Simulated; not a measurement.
# Pressure series in NbP

The parent structure is NbP (space group I4_1md, No. 109).

Space group I4₁md (No. 109); a = 3.347 Å, b = 3.347 Å, c = 11.427 Å, α = 90.00°, β = 90.00°, γ = 90.00°

| atom | site | symmetry | x | y | z |
|---|---|---|---|---|---|
| Nb | 4a | 2mm. | 0.0000 | 0.0000 | 0.7493 |
| P | 4a | 2mm. | 0.0000 | 0.0000 | 0.1667 |
(The calculation used a cell of 4 atoms; values per cell refer to that cell.)

Cell and atoms are relaxed at each pressure.

Calculations: PBE (PAW; 420 eV plane waves; spin-orbit coupling left out).

```csv
change,density,c/a ratio
base,6.43 g/cm³,3.414
pressure −2 GPa,6.36 g/cm³,3.420
pressure −1 GPa,6.39 g/cm³,3.417
pressure 0.9 GPa,6.46 g/cm³,3.411
pressure 2.1 GPa,6.50 g/cm³,3.407
pressure 4.5 GPa,6.58 g/cm³,3.400
pressure 9 GPa,6.72 g/cm³,3.387
pressure 15 GPa,6.89 g/cm³,3.370
pressure 22.5 GPa,7.09 g/cm³,3.350
pressure 30 GPa,7.28 g/cm³,3.331
```

Load acts through the strain it causes; cell and atoms are relaxed under it. Whether these cells are dynamically stable was not tested. No other phases were tried under pressure. The final runs are not spin-polarised.
